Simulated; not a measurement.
# By hand: energy of the reaction between neutral defects in MgH2 (rutile, P4₂/mnm)

This concerns the energy of the reaction between neutral defects in MgH2 (rutile, P4₂/mnm). Reaction: cell B + 2 Li (bcc) → cell A + 2 Mg (hcp). A negative value means that the right-hand side lies lower.

A: a supercell of 72 sites of MgH2 (rutile, P4₂/mnm) with two times Li on a Mg site (6 H at 1.93–1.99 Å); Li on a Mg site (6 H at 1.91–1.97 Å); the closest two of these centres are 5.5 Å apart, the farthest 6.4 Å; an odd number of electrons; spin state with PBE: net moment 1.2 μB a cell.

B: a supercell of 72 sites of MgH2 (rutile, P4₂/mnm) with Li on a Mg site (6 H at 1.92–2.00 Å); an odd number of electrons; spin state with PBE: no moments.

The program with PAW potentials; structures come from PBE relaxations, nuclei static, no net charge. The program runs with its default PAW set. Other levels take these structures. The lattices are those relaxed with PBE, so at other levels the solids can be strained, which adds to the spread. Larger cells are relaxed from a start prepared with the learned potential CHGNet, on a coarser mesh till forces fall under 0.03 eV/Å, which some starts already meet. A dispersion term (D3(BJ), or D4 for r2SCAN) was computed beside these levels and is taken off wherever the name lacks it. Spin states are those reached from the starting moments, not proven ground states.

Total energies of the cells in eV, at zero smearing width. They compare only within one column; the weights balance every element.

```
cell             atoms  weight           PBE        PBEsol
---------------  -----  ------  ------------  ------------
A: MgH2:3 Li_Mg     72      +1  -41781.80552  -41519.28655
B: MgH2:Li_Mg       72      −1  -45224.69420  -44941.97202
Mg (hcp)             2      +1   -3847.60604   -3824.10091
Li (bcc)             1      −2    -204.68678    -202.99788
```

PBE: (-41781.80552) − (-45224.69420) + (-3847.60604) − 2 × (-204.68678) = 4.656 eV.

PBEsol: (-41519.28655) − (-44941.97202) + (-3824.10091) − 2 × (-202.99788) = 4.580 eV.

What follows from the PBE value: Per mole of the reaction as written, 4.656 eV × 96.485 = 449.2 kJ.
